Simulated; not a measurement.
Substrate model: Si(100) 2x1 dimer surface, one row of 4 dimers, 5 layers, bottom layer H-capped and fixed, every top atom capped by H; cell 7.7 x 15.3 Å; two neighbouring H replaced by OH; about 5 Å thick over the host's atoms, 24 atoms held; the lower dihydride is canted and the layers over it are shifted sideways by a few tenths of an Å, alike in all states. Level of theory: PBE-D3(BJ) (plane waves to 420 eV, PAW). k mesh 2 x 1 x 1. The slab states were run without spin polarisation. Results hold for this slab, coverage and mesh. No zero-point or entropy terms are included. Each state was relaxed from one prepared geometry.

One BCl3 a cell is brought to Si(100)-2x1:H with two OH. Relaxed result near the molecule:

```
atom    x (Å)   y (Å)   z (Å)
------  -----  ------  ------
H(31)   4.598   4.429   9.023
Si(34)  4.072   8.309   7.417
H(61)   4.614  12.137   9.022
O(62)   4.290   8.318   9.186
H(63)   3.395   8.353   9.644
O(64)   9.358   8.365   9.245
H(65)   8.520   8.643   9.676
B(a0)   5.538   8.215  10.048
Cl(a1)  4.990   8.115  11.774
Cl(a2)  6.493   6.726   9.486
Cl(a3)  6.563   9.756   9.710
```

### Question
What is the adsorption energy against the free BCl3 and the slab before, and how much of it is dispersion?

### Answer
-1.06 eV (negative: bound); the D3 term gives -0.61 eV of it. Bonds to the surface: O(62)-B(a0) 1.52 Å.
